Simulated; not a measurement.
# Co on the Si site (4H silicon carbide host)

All values below come from PBE, PAW (plane waves to 420 eV). Cell: 96 sites, 3×2×1; final energies on a 2×2×2 shifted mesh. Site at the start: the Si(k) site. Finite-size correction: monopole term and site-potential alignment. Dielectric constants: PBE linear response of the host. Host gap at this level: 2.23 eV. Finite-size and sampling errors can reach tenths of an eV here. PBE underestimates the host's gap, which shifts levels and can delocalise carriers. Spin–orbit coupling is left out, and no Hubbard U is applied to the open shells. Each state is the lowest found from its start.

Formation energies E_f are given with the Fermi level at the valence-band maximum. Chemical conditions: C-rich (Δμ(Si) = -0.41 eV, Δμ(Co) = -0.80 eV, bounded by CoSi (P2_13); only phases computed here count, gases as isolated molecules at 0 K); Si-rich (Δμ(Si) = 0.00 eV, Δμ(Co) = -1.40 eV, bounded by fluorite-type CoSi2; only phases computed here count, gases as isolated molecules at 0 K). Reference phases: Co: hcp Co, ferromagnetic, Si: silicon.

```csv
charge,moment (μB),largest move off a lattice site (Å),image correction with alignment (eV),"E_f, C-rich (eV)","E_f, Si-rich (eV)",above the lowest spin state (eV)
+1,0.0,0.03,0.20,3.48,4.49,0.00
+1,not spin-polarised,0.03,0.20,3.48,4.49,0.00
0,1.0,0.07,0.00,4.33,5.34,0.00
0,1.0,0.07,0.00,4.33,5.34,0.00
−1†,2.0,0.10,0.13,–,–,0.00
−1†,not spin-polarised,0.08,0.14,–,–,0.46
−2,3.0,0.12,0.61,7.44,8.45,0.00
−2,3.0,0.12,0.61,7.44,8.45,0.00
```

† Not settled in this cell, so no level is given: charge −1: a level filled in part.

Starting moments that weren't kept: charge +1 began with 4 μB and ended with 0.0; charge 0 began with 5 μB and ended with 1.0; charge −1 began with 4 μB and ended with 2.0; charge −2 began with 1 μB and ended with 3.0.

Not the lowest form: the same atoms on another site or from another start ended lower, by 0.12 eV at charge −1; by 0.14 eV at charge −2. The levels below are those of this configuration alone.

Transition levels above the valence-band maximum: ε(+1/0) = 0.85 eV.

Flagged in the runs: a host whose relaxation on this sampling wasn't shown to rest.
